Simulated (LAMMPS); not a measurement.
MD from the melt across the composition of Au (fcc) with a share x of Au sites Pd; each row has its own temperature.

Computed with classical MD, pair style eam, the elements' _u3.eam files (universal-3 set of Foiles, Baskes and Daw), run in LAMMPS.

| x | volume | state | enthalpy | self-diffusion coefficient of Au (not corrected for cell size) | T (K) |
|---|---|---|---|---|---|
| 0.25 | 18.407 ± 0.002 Å³/atom | liquid | -3.3468 ± 0.0003 eV/atom | (4.80 ± 0.08) × 10^-5 cm²/s | 1680 |
| 0.5 | 17.813 ± 0.001 Å³/atom | liquid | -3.3045 ± 0.0002 eV/atom | (5.6 ± 0.2) × 10^-5 cm²/s | 1820 |
| 0.75 | 17.258 ± 0.002 Å³/atom | liquid | -3.2443 ± 0.0004 eV/atom | (5.8 ± 0.1) × 10^-5 cm²/s | 1960 |

Caution: a run this short can hold a crystal over, or a liquid under, the potential's own melting point, which these runs don't give.

States go by the mean squared displacement: a species diffuses where it passes 1.5 Å², still rises and gives D over 1e-6 cm²/s; a crystal has left its structure where atoms lie 0.35 Å off their sites on average or a cubic box changes its shape by 3 %, or the axial ratios of another lie 8 % off the starting cell's, which the potential's own relaxation can also do.

Errors of D are the spread over four groups of atoms in one short run; a floor of about 5 %, a picked value, is safer.

Uncertainties are statistical and leave out the potential's own error.
